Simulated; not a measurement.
Take YN in the rock salt structure (space group Fm-3m, No. 225) as the base.

```yaml
crystal:
  lattice:
    - [0.00000, 2.44784, 2.44784]
    - [2.44784, 0.00000, 2.44784]
    - [2.44784, 2.44784, 0.00000]
  atoms:
    - { symbol: Y, position: [0.00000, 0.00000, 0.00000] }
    - { symbol: N, position: [0.50000, 0.50000, 0.50000] }
```

Level of theory: r2SCAN, no SOC.

For the base:

- Smallest direct gap = 0.98 eV

It is then changed as follows: a hydrostatic pressure of 4.5 GPa.

Q: How does this affect the smallest direct gap?

A: The smallest direct gap shrinks by 0.066 eV, from 0.98 eV to 0.92 eV.

Q: What is the mean deformation potential ΔEg/Δln V of the fundamental gap, which is indirect (Γ to X), over this change?

A: The mean deformation potential ΔEg/Δln V of the indirect gap comes out as +1.7 eV.

Load acts through the strain it causes; cell and atoms are relaxed under it. Stability against distortions was not tested.
